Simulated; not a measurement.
A hop of interstitial H in silicon strained by +1.5 % along x and y, z held, charge state +1

Consider interstitial H in silicon strained by +1.5 % along x and y, z held, charge state +1. These are PBE, PAW (plane waves to 420 eV) values and carry that method's errors.

64-site cell at the strained lattice (strain from the relaxed PBE one, atoms relaxed), a 2×2×2 k-point mesh shifted by half a step, smearing 0.01 eV, spin-restricted, no finite-size correction. No zero-point or tunnelling terms. The charge state is imposed; whether it is stable for some Fermi level was not computed. Sites that were not tried may lie lower.

Barriers: single points on a 3×3×3 k-point mesh shifted by half a step at the bands' geometries. The hop in the table takes H 1.47 Å along x and 1.31 Å along z, so partly out of the strained plane. Strain makes hops within the plane inequivalent to it, and their barrier may differ.

| Route | Start site over the lowest site run (eV) | Hop (Å) | Forward barrier (eV) | Backward barrier (eV) | Neighbours at the start | Neighbours at the saddle | Saddle order | Forward, on the band's own sampling (eV) |
|---|---|---|---|---|---|---|---|---|
| several atoms move together, H the farthest | 0.00 | 1.97 | 0.51 | 0.51 | 2 Si at 1.61 Å | Si at 1.59, 2 Si at 2.02 Å | not checked, on a symmetry element | 0.51 |

Paths come from nudged elastic bands with a climbing image.  A band can be held on a symmetry element, so unchecked saddle points there may be too high. A further band (several atoms move together, H the farthest, 3.38 Å) gave 0.51 eV forward on its own sampling, 0.52 eV above the lowest site run, but a shoulder points to a second hump between its images, so it is not taken as a result.
